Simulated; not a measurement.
Structure of amorphous Zr₂₀O₄₃B₂ (periodic cell):

```
Zr20B2O43
1.0
    9.52594    -0.34691    -0.19838
   -0.34691     9.26630     0.17726
   -0.19838     0.17726     9.22196
Zr O B
20 43 2
Direct
  0.05757   0.72697   0.98418
  0.01369   0.39668   0.23590
  0.51444   0.52984   0.57636
  0.89118   0.27988   0.54080
  0.77766   0.96296   0.83572
  0.53404   0.84127   0.43790
  0.62245   0.47739   0.99260
  0.85423   0.69945   0.31731
  0.81134   0.05536   0.17598
  0.53378   0.21107   0.29716
  0.08096   0.15343   0.94236
  0.07302   0.89440   0.66497
  0.25615   0.21427   0.53518
  0.18096   0.47846   0.79451
  0.33467   0.66442   0.19844
  0.42553   0.17129   0.95641
  0.58123   0.19471   0.66034
  0.86595   0.60095   0.64542
  0.42903   0.78545   0.83538
  0.17582   0.99002   0.26357
  0.01306   0.92532   0.90605
  0.77978   0.12177   0.66342
  0.67839   0.85026   0.26667
  0.25532   0.30221   0.90444
  0.16391   0.99940   0.48818
  0.99434   0.42215   0.67438
  0.02288   0.39554   0.96535
  0.45895   0.74996   0.62187
  0.55946   0.98023   0.82428
  0.29751   0.44743   0.62742
  0.96032   0.61744   0.15059
  0.69869   0.66840   0.50212
  0.53169   0.58095   0.81851
  0.49769   0.76613   0.06405
  0.25512   0.87373   0.77667
  0.95207   0.90857   0.25815
  0.05900   0.66787   0.76875
  0.58760   0.29169   0.86129
  0.26284   0.62842   0.95229
  0.35821   0.85970   0.32234
  0.74231   0.85524   0.02792
  0.48425   0.35064   0.11505
  0.57185   0.09102   0.13144
  0.07239   0.28172   0.43223
  0.70829   0.40068   0.61138
  0.06953   0.13075   0.70560
  0.88926   0.47935   0.39391
  0.76998   0.19492   0.33885
  0.32064   0.16371   0.32492
  0.68173   0.62519   0.15350
  0.80686   0.37208   0.08190
  0.85524   0.12383   0.96491
  0.18103   0.80268   0.14467
  0.84444   0.81824   0.70901
  0.82197   0.53045   0.87695
  0.98567   0.73666   0.50197
  0.20132   0.49118   0.23223
  0.37501   0.15207   0.71748
  0.45636   0.60919   0.37557
  0.03304   0.16709   0.17335
  0.55256   0.05194   0.47882
  0.25093   0.06178   0.04744
  0.47596   0.31680   0.49645
  0.88403   0.42949   0.96822
  0.64407   0.77390   0.12211
```

Methods: PBE, scalar-relativistic without spin-orbit coupling; r2SCAN, scalar-relativistic without spin-orbit coupling; HSE06, scalar-relativistic without spin-orbit coupling. Neutral PBE cell, which sets geometry, pressure and energy: sampling: a 2×2×2 Γ-centred mesh; Fermi-Dirac width 0.02 eV; no spin polarisation. Exact exchange is cut at the faces of this 9 Å cell, which leaves hybrid gaps a finite-size error.

The cell was made by melting and quenching with the CHGNet potential and then relaxed with DFT. O atoms were pushed apart under 1.9 Å during the dynamics, to hinder bonds among them. The hot cell started wider than the set density and was brought back towards it in steps. It is the lowest in DFT energy of 2 quenches. It is a model cell: composition and starting density were chosen by hand, and all elements were melted together. No dispersion term was used. Its density started from a set value of 5.05 and ended at 5.18 g/cm³. The simulated quench (nominally 300 K/ps over its main leg) is rapid and tends to freeze in more defects than a deposited or slowly cooled glass has. A cell of this size samples the disorder only roughly. Volume and shape were free in the relaxation.

**Question.** Give the pressure, the energy against reference phases and the spacing of the highest filled and lowest empty levels.

**Answer.** 
| Property | Value |
|---|---|
| Pressure on a 2×2×2 Γ-centred mesh | 0.1 kbar |
| Largest force and stress component on that mesh (the relaxation ran on the zone centre alone) | 0.11 eV/Å and 0.1 GPa |
| Energy relative to monoclinic ZrO2 + B2O3 (P3_121) (lowest mix at this level among the phases computed, not always the ambient ones) | 0.178 eV/atom |
| Gap on a 2×2×2 Γ-centred mesh (PBE) | 3.32 eV |
| Gap at the zone centre (PBE) | 3.32 eV |
| Gap at the zone centre (r2SCAN) | 3.78 eV |
| Gap at the zone centre (HSE06) | 4.86 eV |
| Distance between the nearest levels spread over more than a fifth of the atoms or a third of the atoms of their main element (six at least) (PBE, zone centre) | 3.32 eV |

**Question.** At PBE and the zone centre, how localised are the states just below and above the Fermi level (participation number: the atoms over which a state spreads)?

**Answer.** The highest filled state is spread over 13.8 atoms' worth, largest on O31, with weights by element (charge in smoothed Voronoi cells) O 0.95, Zr 0.04, B 0.00. The lowest empty state is spread over 16.9 atoms' worth, largest on Zr17, with weights by element (charge in smoothed Voronoi cells) Zr 0.64, O 0.36, B 0.00.

Neighbours within Zr-Zr 3.41 Å, Zr-O 2.76 Å, Zr-B 2.63 Å, O-O 1.58 Å, O-B 1.80 Å, B-B 1.97 Å count as bonded. Two cations that share two anions don't count as bonded, nor two that share one unless they lie closer than Zr-Zr 3.32 Å, Zr-B 2.56 Å, B-B 1.80 Å.

Added carriers, by PBE, scalar-relativistic without spin-orbit coupling run with an electronic-structure code on the zone centre alone. Charged cells keep the cell fixed and stand in a uniform background, with no image correction, at a width of 0.01 eV; where the count is odd the moment is locked at 1 μB, unless the neutral cell bore moments. Each starts from the undistorted neutral geometry alone. PBE's self-interaction favours spread-out carriers, so it can miss traps that a hybrid finds.

**Question.** What happens at PBE when the cell takes an extra electron and the atoms relax?

**Answer.** Relaxation lowers the charged cell by 0.22 eV. The largest moves are O28 0.14 Å, O33 0.11 Å, O48 0.08 Å, O29 0.08 Å. The level that holds the added charge spreads over 14.8 atoms' worth, most on Zr17 (weight 0.15): a spread-out carrier, not much narrower than the neutral cell's lowest empty state (16.9). No bond crosses its cut-off with a change of over 0.15 Å (metal-metal contacts aside). Made neutral again at that geometry, the cell lies +0.26 eV from the neutral start.

**Question.** What happens at PBE when the cell takes a hole and the atoms relax?

**Answer.** Relaxation lowers the charged cell by 0.10 eV. The largest moves are O57 0.09 Å, O50 0.08 Å, O34 0.08 Å, Zr8 0.08 Å. The level that was emptied spreads over 9.2 atoms' worth, most on O31 (weight 0.23): a partly localised carrier. No bond crosses its cut-off with a change of over 0.15 Å (metal-metal contacts aside). Made neutral again at that geometry, the cell lies +0.23 eV from the neutral start.
